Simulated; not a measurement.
Si (diamond structure), cut as [100] wire, round, 2.97 nm across, 3 periods a cell, H-ended. Cell contents Si555H132; atoms relaxed. Basis: localised support functions (accuracy medium) on a full density matrix. k-points: zone centre alone; occupations: fixed; spin polarisation not allowed. No spin-orbit coupling.

 The period along the axis is held at the bulk value.

What is the computed electronic structure (gap or metallic character, levels against vacuum) (PBE, support functions at accuracy medium on the grid of 420 eV)?


| Item | Result |
|---|---|
| electronic character | not metallic |
| gap at the zone centre of the supercell (an upper bound where the edges lie off it) | 1.07 eV |
| depth of the highest filled level under the vacuum level | 4.84 eV |
| depth of the lowest empty level under the vacuum level | 3.77 eV |
| weight of the highest filled level on the ending and the atoms that carry it | 0.07 |
| weight of the lowest empty level on the ending and the atoms that carry it | 0.05 |
| change of bonding against the cut | none |
| number of neighbours within 2.834 Å (ending not counted) | 2 for 12 atoms, 3 for 108 atoms, 4 for 435 atoms |
| mean Si-Si distance (least to greatest) | 2.369 Å (2.337 to 2.437) |
